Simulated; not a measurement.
The complex Ti vacancy + W on the Ti site in rock-salt TiN (the Ti site; Ti 3.00 Å away) and its isolated parts, neutral cells (TiN is a metal, so its defects have no separate charge states).

These are PBE, PAW (plane waves to 420 eV) values and carry that method's errors. Details: 64-site cell; 4×4×4 shifted k-points; no spin–orbit coupling; no Hubbard U; not converged in cell size; the relaxation kept the symmetry of the starting site.

```
defect            charge  E_f, elements as references (eV)
----------------  ------  --------------------------------
Ti vacancy             0                              3.36
W on the Ti site       0                              3.39
```

### Question
Is the complex bound, and by how much?

### Answer
The complex has E_f = 6.35 eV: 3.36 + 3.39 − (6.35) = 0.40 eV, bound.
